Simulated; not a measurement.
Step by step: energy of one form of GaN over another

Consider the energy of one form of GaN over another. The value is E(A) − E(B), in meV per atom.

A: GaN (Pm-3n), 12 atoms in the cell; this is a structure built by hand that this text hasn't matched to a measured one.
```yaml
crystal:
  lattice:
    - [5.57211, 0.00000, 0.00000]
    - [0.00000, 5.57211, 0.00000]
    - [0.00000, 0.00000, 5.57211]
  atoms:
    - { symbol: Ga, position: [0.25000, 0.00000, 0.50000] }
    - { symbol: Ga, position: [0.75000, 0.00000, 0.50000] }
    - { symbol: Ga, position: [0.50000, 0.25000, 0.00000] }
    - { symbol: Ga, position: [0.50000, 0.75000, 0.00000] }
    - { symbol: Ga, position: [0.00000, 0.50000, 0.25000] }
    - { symbol: Ga, position: [0.00000, 0.50000, 0.75000] }
    - { symbol: N, position: [0.25000, 0.50000, 0.00000] }
    - { symbol: N, position: [0.75000, 0.50000, 0.00000] }
    - { symbol: N, position: [0.00000, 0.25000, 0.50000] }
    - { symbol: N, position: [0.00000, 0.75000, 0.50000] }
    - { symbol: N, position: [0.50000, 0.00000, 0.25000] }
    - { symbol: N, position: [0.50000, 0.00000, 0.75000] }
```

B: GaN (wurtzite, P6₃mc), 4 atoms in the cell. Conventional cell: a = 3.2186 Å, b = 3.2186 Å, c = 5.2435 Å, α = 90.00°, β = 90.00°, γ = 120.00°.

Setting: static, neutral cells (PAW) whose structures rest at the PBE level. The program runs with its PAW set soft_1. A dispersion term (D3(BJ), or D4 for r2SCAN) was computed beside these levels and is taken off wherever the name lacks it. No phonons were computed, so the higher form may be unstable once its symmetry is let go.

Total energies of the cells in eV, at zero smearing width. They compare only within one column; the weights balance every element.

| cell | atoms | weight | PBE |
|---|---|---|---|
| A: GaN (Pm-3n) | 12 | +1 | -25005.96774 |
| B: GaN (wurtzite) | 4 | −3 | -8335.84750 |

PBE: (-25005.96774) − 3 × (-8335.84750) = 1.575 eV; dividing by 12 atoms gives 131 meV/atom.

What follows from the PBE value: Against the thermal energy at 300 K, k_BT = 25.9 meV, the difference of 131.2 meV per atom is 5.1 k_BT. To turn the order at 1000 K, where k_BT = 86.2 meV, the higher one would need 1.5 k_B per atom more entropy.
